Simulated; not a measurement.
Base system: Ca3BiN in the anti-perovskite structure (space group Pm-3m, No. 221; a = 4.8441 Å).

Levels (PAW): PBEsol (420 eV, no spin-orbit coupling); HSE06 (420 eV, no spin-orbit coupling).

The geometry is relaxed with PBEsol.

- PBEsol band gap: 0.31 eV

Problem. What does HSE06 give at this geometry for the band gap?

Solution. The band gap grows by 0.714 eV (0.31 eV → 1.03 eV).

Single points use the geometry relaxed with PBEsol. Spin-orbit coupling, missing from the scalar runs, can matter with Bi. No phonon test of stability was made.
